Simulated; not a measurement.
C on the 1x1 (0001) surface of hexagonal WC (cut with top plane W), one in a 1x1 cell, energies for each (7.4 Å²). Energies are against an atom of graphite, without zero-point or thermal terms; each row is named by its start. No converged result for: 1 more start.

Host crystal: hexagonal WC, a metal or without a clear band gap (PBE).

All values below come from PBE (plane waves to 420 eV, PAW).

Set-up: 8 atoms, 8.4 Å thick at the start under the adsorbate (thin: gaps and levels are the slab's own); mesh 12x12x1; 0.1 eV smearing; dipole correction on; 3 atoms held, the rest relaxed; each run with such symmetry as its start has; spin where the adsorbate may keep a moment, no spin-orbit, no U, no dispersion correction.

A negative adsorption energy means that the adsorbate is more stable on the surface than in its reference. Heights count from the host atoms within 0.3 Å of the top one.

```json
[
 {"starting site": "top W", "E_ads (eV)": "4.19", "height (Å)": "1.98", "nearest host atom (Å)": "W 1.98", "bonded to": "W", "Δ work function (eV)": "2.19", "lateral drift (Å)": "0.0", "moment (μB)": "0.6"},
 {"starting site": "over C at depth 1.4 Å", "E_ads (eV)": "0.94", "height (Å)": "1.09", "nearest host atom (Å)": "W 2.01", "bonded to": "3 W", "Δ work function (eV)": "1.31", "lateral drift (Å)": "0.0", "moment (μB)": "–"},
 {"starting site": "hollow W-W-W", "E_ads (eV)": "0.96", "height (Å)": "1.05", "nearest host atom (Å)": "W 1.99", "bonded to": "3 W", "Δ work function (eV)": "1.01", "lateral drift (Å)": "0.0", "moment (μB)": "–"}
]
```
